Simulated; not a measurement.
Step 2 of the relaxation of Mo vacancy in monolayer 1H MoS2, charge 0: positions (Å) and forces (eV/Å). Computed with PBE, PAW (plane waves to 420 eV). 3×3×1 Γ-centred k-points, no spin polarisation. The relaxation began from host sites, with small random moves.

```
47
Lattice="12.7386 0.0000 0.0000 -6.3693 11.0320 0.0000 0.0000 0.0000 20.0000" Properties=species:S:1:pos:R:3:forces:R:3 pbc="T T T"
S      1.6499     0.8729    11.6448   -0.1211   -0.2392   -0.4585
S      1.6905     0.9281     8.3476   -0.1698   -0.4275    0.5023
Mo    -1.4965     4.6106     9.9833   -0.6445   -0.1526   -0.1594
S      0.0126     3.7342    11.6128    0.0679    0.1492   -0.2907
S     -0.0074     3.7453     8.3639   -0.0590    0.1911    0.4747
Mo    -3.1921     7.3523     9.9980    0.0408    0.0342    0.0346
S     -1.5802     6.4509    11.5516    0.0133    0.0898   -0.0286
S     -1.5851     6.4662     8.4411    0.0022    0.0531   -0.0027
Mo    -4.7619    10.2024    10.0068    0.0488   -0.6496   -0.1040
S     -3.1935     9.2018    11.5434    0.0683   -0.1173    0.0457
S     -3.1899     9.2057     8.4531    0.0367   -0.0217   -0.0162
Mo     3.1659     1.7056     9.9961   -0.0492    1.2708   -0.0913
S      4.7991     0.9113    11.5795    0.1068   -0.1571   -0.0771
S      4.8164     0.9089     8.4308    0.0899   -0.1034    0.1567
Mo     1.5031     4.6186    10.0309    0.5557   -0.5458   -0.2057
S      3.0967     3.5944    11.5223    0.2480    0.2093    0.2467
S      3.0977     3.5839     8.4839    0.1328    0.3896   -0.0992
Mo     0.0141     7.3739     9.9953   -0.0982    0.2018    0.1066
S      1.6088     6.4772    11.5685   -0.0093   -0.0112   -0.0752
S      1.6009     6.4442     8.4434    0.0518    0.0611    0.0461
Mo    -1.5850    10.1162    10.0039    0.3280   -0.1693   -0.0265
S     -0.0059     9.1926    11.5778    0.0078   -0.0253   -0.0441
S     -0.0045     9.2011     8.4274    0.0036   -0.0543    0.0314
Mo     6.3822     1.8412    10.0111   -0.3698   -0.1344   -0.0584
S      7.9511     0.8985    11.5716   -0.1655    0.1292   -0.0726
S      7.9553     0.9045     8.4442   -0.0373    0.1104    0.0658
Mo     4.7185     4.5648     9.9971    0.6730    0.0886    0.0957
S      6.3595     3.6846    11.5614   -0.0192   -0.0537   -0.0250
S      6.3623     3.6797     8.4501   -0.0568   -0.0871   -0.0368
Mo     3.2122     7.3496     9.9998   -0.2104   -0.0565    0.0143
S      4.7889     6.4136    11.5664   -0.1229   -0.0441   -0.0470
S      4.7902     6.4155     8.4345   -0.1539   -0.0731   -0.0041
Mo     1.5785    10.0970    10.0067    0.0920    0.2099   -0.0255
S      3.2102     9.2070    11.5382    0.0397   -0.0773    0.0558
S      3.1773     9.1864     8.4533    0.1033   -0.0530   -0.1280
Mo     9.5421     1.8346    10.0187    0.3475   -0.4231    0.2077
S     11.0032     0.9157    11.6177    0.2888   -0.1484   -0.3766
S     11.0650     0.9038     8.4215    0.2742   -0.1623    0.1410
Mo     7.9998     4.5568    10.0005   -0.2629    0.6678    0.1044
S      9.6408     3.6926    11.5710   -0.2930   -0.1293   -0.2025
S      9.6214     3.6744     8.4359   -0.1272   -0.0427    0.1247
Mo     6.3729     7.3489     9.9982    0.0927    0.0469   -0.0126
S      7.9609     6.4132    11.5594    0.0608   -0.0005   -0.0146
S      7.9638     6.4102     8.4408    0.0456   -0.0303   -0.0113
Mo     4.7852    10.1674     9.9607   -0.7080   -0.0181    0.1934
S      6.3821     9.2214    11.5399   -0.0872    0.1123   -0.0661
S      6.3962     9.2043     8.4295   -0.0549    0.1929    0.1100
```

The cell's energy here lies 0.35 eV above the relaxed end, reached after 9 steps.
